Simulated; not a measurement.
Consider the following.

End structure of the (100) surface of rock-salt TiC, F on all C sites of the top plane (bottom of the slab: a bare face, its two planes held):

```xyz
12
Lattice="3.0639 0.0000 0.0000 0.0000 3.0639 0.0000 0.0000 0.0000 27.0000" Properties=species:S:1:pos:R:3 pbc="T T T"
C      0.0000     0.0000     8.1407
Ti     1.5320     1.5320     8.1407
C      1.5320     1.5320    10.3072
Ti     0.0000     0.0000    10.3072
C      0.0000     0.0000    12.4621
Ti     1.5320     1.5320    12.4642
C      1.5320     1.5320    14.6491
Ti     0.0000     0.0000    14.6049
C      0.0000     0.0000    16.8842
Ti     1.5320     1.5320    16.6874
F      1.5320     1.5320    19.9353
Ti     0.0000     0.0000    18.8980
```

Model: 12-atom slab, 11.8 Å thick at the start with caps and adatoms (thin: gaps and levels are the slab's own), 12x12x1 mesh, Fermi-Dirac 0.1 eV, dipole correction, single point; on the structure that PBE left under its start's symmetry; no spin, no spin-orbit, no U. In PBE it is, or lies within 0.01 eV a 1x1 cell of, the lowest of the 2 structures of its composition computed so far; subsurface sites and larger cells were not tried.

Question: What work function of the top face does r2SCAN, at the PBE geometry give?

Answer: 3.94 eV
